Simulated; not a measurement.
The Bader charge of Rh in a series of structures.

Cell A: a sheet of composition Al16RhO24 laid out as a (0001) plane of Al2O3 (corundum, R-3c), 41 atoms, hexagonal cell of 9.62 Å (80.1 Å²), symmetry P3 within 0.02 Å, 4.0 Å thick under 16 Å of vacuum, in-plane vectors held at the crystal's; planes from bottom to top: Al4O12 | Al8 | Al4O12 | Rh, its two faces unlike (dipole correction applied); added, foreign or displaced atoms, above the top plane and within the planes: three times Al bound to 3 O at 1.70–1.72 Å; Al bound to 6 O at 1.91 Å; Al bound to 3 O at 1.71 Å; Rh bound to 3 O at 2.24 Å; a model cell; spin state with PBE: net moment 3.0 μB a cell, k-point mesh 3×3×1.
```yaml
crystal:
  lattice:
    - [9.61603, 0.00000, 0.00000]
    - [-4.80801, 8.32773, 0.00000]
    - [0.00000, 0.00000, 20.50219]
  atoms:
    - { symbol: Al, position: [0.33070, 0.15801, 0.42055] }
    - { symbol: Al, position: [0.16449, 0.33530, 0.48158] }
    - { symbol: Al, position: [0.33977, 0.17528, 0.56160] }
    - { symbol: Al, position: [0.00373, 0.00269, 0.48706] }
    - { symbol: O, position: [0.33234, 0.98434, 0.43529] }
    - { symbol: O, position: [0.00580, 0.34298, 0.43170] }
    - { symbol: O, position: [0.15956, 0.16757, 0.43312] }
    - { symbol: O, position: [0.34056, 0.34667, 0.53090] }
    - { symbol: O, position: [0.16135, 0.49281, 0.53547] }
    - { symbol: O, position: [0.01065, 0.16994, 0.53800] }
    - { symbol: Al, position: [0.32730, 0.66930, 0.42055] }
    - { symbol: Al, position: [0.16667, 0.83333, 0.49094] }
    - { symbol: Al, position: [0.33551, 0.66023, 0.56160] }
    - { symbol: Al, position: [0.99731, 0.50105, 0.48706] }
    - { symbol: O, position: [0.32875, 0.49152, 0.42491] }
    - { symbol: O, position: [0.01566, 0.84800, 0.43529] }
    - { symbol: O, position: [0.15200, 0.66766, 0.43529] }
    - { symbol: O, position: [0.33447, 0.83481, 0.54134] }
    - { symbol: O, position: [0.16519, 0.99965, 0.54134] }
    - { symbol: O, position: [0.00035, 0.66553, 0.54134] }
    - { symbol: Al, position: [0.83333, 0.16667, 0.41577] }
    - { symbol: Al, position: [0.66470, 0.32919, 0.48158] }
    - { symbol: Al, position: [0.83333, 0.16667, 0.55275] }
    - { symbol: Al, position: [0.49895, 0.99627, 0.48706] }
    - { symbol: O, position: [0.83718, 0.99420, 0.43170] }
    - { symbol: O, position: [0.50848, 0.33723, 0.42491] }
    - { symbol: O, position: [0.65702, 0.16282, 0.43170] }
    - { symbol: O, position: [0.83006, 0.34070, 0.53800] }
    - { symbol: O, position: [0.65333, 0.49389, 0.53090] }
    - { symbol: O, position: [0.50719, 0.16854, 0.53547] }
    - { symbol: Al, position: [0.84199, 0.67270, 0.42055] }
    - { symbol: Al, position: [0.67081, 0.83551, 0.48158] }
    - { symbol: Al, position: [0.82472, 0.66449, 0.56160] }
    - { symbol: Al, position: [0.50000, 0.50000, 0.46831] }
    - { symbol: O, position: [0.83243, 0.49199, 0.43312] }
    - { symbol: O, position: [0.50801, 0.84044, 0.43312] }
    - { symbol: O, position: [0.66277, 0.67125, 0.42491] }
    - { symbol: O, position: [0.83146, 0.83865, 0.53547] }
    - { symbol: O, position: [0.65930, 0.98935, 0.53800] }
    - { symbol: O, position: [0.50611, 0.65944, 0.53090] }
    - { symbol: Rh, position: [0.50000, 0.50000, 0.61176] }
```

Cell B: a sheet of composition Al16RhO24 laid out as a (0001) plane of Al2O3 (corundum, R-3c), 41 atoms, hexagonal cell of 9.62 Å (80.1 Å²), symmetry P1 within 0.02 Å, 4.2 Å thick under 17 Å of vacuum, in-plane vectors held at the crystal's; planes from bottom to top: Al4O12 | Al8 | Al4O12 | Rh, its two faces unlike (dipole correction applied); added, foreign or displaced atoms, above the top plane and within the planes: Al bound to 3 O at 1.71 Å; Al bound to 3 O at 1.71–1.74 Å; Al bound to 3 O at 1.72 Å; Al bound to 3 O at 1.71–1.72 Å; Rh bound to 2 O at 2.09–2.37 Å and also in direct contact with one Al of the top plane; a model cell; spin state with PBE: net moment 1.0 μB a cell, k-point mesh 3×3×1.
```
CELL_PARAMETERS angstrom
      9.61603     0.00000     0.00000
     -4.80801     8.32773     0.00000
      0.00000     0.00000    21.48339
ATOMIC_POSITIONS crystal
  Al 0.33618 0.16645 0.39748
  Al 0.17066 0.33595 0.46512
  Al 0.33641 0.16826 0.52773
  Al 0.00559 0.00412 0.46097
  O  0.33332 0.99070 0.41326
  O  0.01514 0.34543 0.41427
  O  0.16409 0.17131 0.41295
  O  0.33927 0.34552 0.51463
  O  0.16092 0.49281 0.51632
  O  0.01107 0.16569 0.51322
  Al 0.33038 0.66683 0.39778
  Al 0.16545 0.83320 0.46500
  Al 0.33769 0.66798 0.52832
  Al 0.00079 0.49998 0.46542
  O  0.33755 0.49768 0.41647
  O  0.01045 0.84350 0.41373
  O  0.15776 0.66719 0.41474
  O  0.33572 0.84216 0.51396
  O  0.15993 0.99351 0.51441
  O  0.00362 0.66633 0.51380
  Al 0.83850 0.17335 0.39870
  Al 0.67019 0.33273 0.46219
  Al 0.83529 0.16278 0.53006
  Al 0.50020 0.00045 0.46261
  O  0.83829 0.99657 0.40971
  O  0.51020 0.34161 0.41175
  O  0.65905 0.16539 0.41210
  O  0.83459 0.33753 0.51460
  O  0.66786 0.49651 0.50834
  O  0.51120 0.16738 0.51332
  Al 0.83455 0.66266 0.40839
  Al 0.66946 0.83613 0.45585
  Al 0.83175 0.66268 0.54267
  Al 0.50571 0.50075 0.46257
  O  0.83723 0.48608 0.41199
  O  0.50683 0.84104 0.41133
  O  0.65740 0.66674 0.41032
  O  0.83321 0.83864 0.50804
  O  0.66070 0.98996 0.51081
  O  0.51899 0.67313 0.51697
  Rh 0.71989 0.80329 0.59425
```

Plane-wave PAW calculations with the program, its PAW set soft_1, cutoff 420 eV. The structures are at rest with PBE, within the held lattices. Neutral cells; Fermi-Dirac smearing of at most 0.05 eV in the solids, energies taken to zero width. Cell A is relaxed from a start prepared with the learned potential CHGNet within its threefold symmetry, which it keeps, and cell B from a start without such preparation, both on a coarser mesh (2×2×1) till forces fall under 0.03 eV/Å. The structures are the rest points that the relaxations reached, not proven lowest. The d electrons get no Hubbard U. Spin states are those reached from the starting moments, not proven ground states. No correction for cell size. A dispersion term ran beside these levels; it doesn't touch the electrons. Electrons of density maxima off the nuclei are shared among the atoms. Mean over the atoms, with the range where they differ; positive means electrons lost.

Q: Give the Bader charge of Rh (e) at the level PBE, cell by cell.

A: 
| cell | PBE |
|---|---|
| A | 0.01 |
| B | -0.11 |

With PBE the value of A exceeds that of B by 0.12 e.
